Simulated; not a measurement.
**Mg on the 1x1 (0001) surface of hexagonal WC (cut with top plane W), one in a 2x1 cell, started at the site 'hollow W-W-W'**

Computed with PBE (plane waves to 420 eV, PAW).

Set-up: 15 atoms, 8.4 Å thick at the start under the adsorbate (thin: gaps and levels are the slab's own); mesh 6x12x1; 0.1 eV smearing; dipole correction on; 6 atoms held, the rest relaxed; held to the start's symmetry, so lower structures may exist; no spin, no spin-orbit, no U, no dispersion correction. At the end it is bonded to 2 W. In PBE it is, or lies within 0.03 eV of, the lowest of the starts that converged.

* **adsorption energy against an atom of hcp Mg**: -32 kJ/mol
* **work function of the top face**: 3.71 eV
* **change of the work function**: -1.19 eV
* **change of the step from the bottom to the top vacuum level, against the clean slab**: -1.19 eV
* **energy released by relaxation**: 0.16 eV
* **height of the binding atom over the mean of the host atoms within 0.3 Å of the top one**: 2.455 Å
* **nearest host atoms of the binding atom**: 2 W at 2.85 Å (a bridge site), then W at 3.49 Å, C at 3.91 Å
* **largest move of a host atom**: 0.01 Å
* **note**: the adsorbate left its starting site by 0.9 Å
* **cost**: roughly 7 core-minutes

A negative adsorption energy means that the adsorbate is more stable on the surface than in its reference.
